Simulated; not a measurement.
Input:

```xyz
2
Lattice="0.0242 2.1269 2.1269 2.1269 0.0242 2.1269 2.1511 2.1511 0.0000" Properties=species:S:1:pos:R:3 pbc="T T T"
Mg     0.0000     0.0000     0.0000
O      2.1511     2.1511     2.1269
```

No spin polarisation.

Calculations: PBE (plane waves to 420 eV, PAW, no spin-orbit coupling). Γ-centred 13×13×13 mesh, Fermi–Dirac width 0.05 eV.

Task: Predict the gap character, valence-band top at Γ and pressure.

Result: The gap character is direct at Γ. The valence-band top at Γ (three highest levels, from the VBM) is 0.00, -0.09, -0.17 eV and the pressure (mean of the normal stresses, compression positive) is 0.03 GPa.

The cells carry an imposed strain or load. Stability against distortions was not tested. The cell was made from MgO in the rock salt structure (space group Fm-3m, No. 225) by this change: tensor shear ε_xy = +1.14 %.

The program is an electronic-structure code.
